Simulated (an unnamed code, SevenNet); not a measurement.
For TiH2 (I4/mmm, No. 139, 3 atoms in the cell; start mp-24726; a measured phase of this formula has another space group), the machine-learned potential SevenNet-l3i5 (trained on PBE and PBE+U data) gives:

- equilibrium lattice constant a: 3.218 Å
- c axis length: 4.158 Å

Q: What does r²SCAN+rVV10 (PAW; the unnamed code) give for the same quantities?

A: 
- lattice constant a: 3.189 Å (shrinks by 0.9 %)
- lattice parameter c: 4.165 Å (increases by 0.2 %)

Changes are worked out from the printed values.

Unless a cell is named, each level is at its own relaxed cell (SevenNet-l3i5 7.18, r²SCAN+rVV10 7.06 Å³/atom).

Caveats: the relaxation could not lower the start's symmetry, so the cell can be a saddle point above a distorted one (SevenNet-l3i5, r²SCAN+rVV10). The unnamed code's density-functional and Hartree–Fock values are scalar-relativistic unless marked +SOC, with PAW data made under PBE.

A start named mp-… is a Materials Project structure, which need not be a measured phase.
